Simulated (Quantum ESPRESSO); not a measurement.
# How far to go with the SCF threshold: Tl (P-3m1, 2 atoms in the cell)

```
CELL_PARAMETERS angstrom
      1.72481    -2.98746     0.00000
      1.72481     2.98746     0.00000
      0.00000     0.00000     5.50344
ATOMIC_POSITIONS crystal
  Tl 0.33333 0.66667 0.25909
  Tl 0.66667 0.33333 0.75000
```

Computed with PBE, SSSP 1.1.2 efficiency (PBE) pseudopotentials (plane waves; Quantum ESPRESSO).

Base settings: ecutwfc = 40 Ry; ecutrho = 320 Ry; occupations = smearing; smearing = gaussian; degauss = 0.0073499 Ry; potentials = {Tl: Tl_pbe_v1.2.uspp.F.UPF}; K_POINTS = automatic 6 6 3 0 0 0; conv_thr = 1e-10 Ry; mixing_beta = 0.5.

The mesh stays at the base's, so the ladder's end is converged at best in this setting alone.

Only quantities that move along the ladder and can be compared are tabulated.

The count of work is k-points × plane waves × bands × iterations; it is no time. 

The starting cell has typed, rounded lattice constants, without a prior relaxation at this level. Its lattice was rescaled by up to half a per cent. One atom was moved a little off its site on purpose. Without a gap this mesh is coarse (it stands for a supercell whose shortest vector is 17 Å).

Steps (conv_thr): 0.0073 Ry; 0.00073 Ry; 7.3e-05 Ry; 7.3e-06 Ry; 7.3e-07 Ry; 7.3e-08 Ry; 7.3e-09 Ry; 1e-10 Ry; 7.3e-12 Ry; 7.3e-14 Ry.

Question: What is the coarsest conv_thr that holds the pressure within 0.05 GPa of the last step, with all finer ones?

Answer: 7.3e-08 Ry; the step before is off by 0.62 GPa.

Question: What is the coarsest conv_thr that holds the free energy within 0.5 meV/atom of the last step, with all finer ones?

Answer: 7.3e-05 Ry, at 0.27 of the last step's count of work; the step before is off by 1.3 meV/atom.

```csv
conv_thr,free energy less the last step's (meV/atom),pressure (GPa),largest difference of a force vector from the last step's (eV/Å),count of work / last
0.0073 Ry,1.30,-20.90,0.236,0.13
0.00073 Ry,1.30,-20.90,0.236,0.13
7.3e-05 Ry,0.10,-6.16,0.250,0.27
7.3e-06 Ry,0.00,3.00,0.020,0.40
7.3e-07 Ry,0.00,2.50,0.009,0.47
7.3e-08 Ry,0.00,1.91,0.005,0.53
7.3e-09 Ry,0.00,1.91,0.005,0.53
1e-10 Ry,0.00,1.87,0.000,0.73
7.3e-12 Ry,0.00,1.88,0.000,0.80
7.3e-14 Ry,0.00,1.88,0.000,1.0
```

Two neighbours can agree and both be off: 0.0073 Ry and 0.00073 Ry differ by 0.00 GPa in the pressure, yet lie about 23 GPa from the last step.
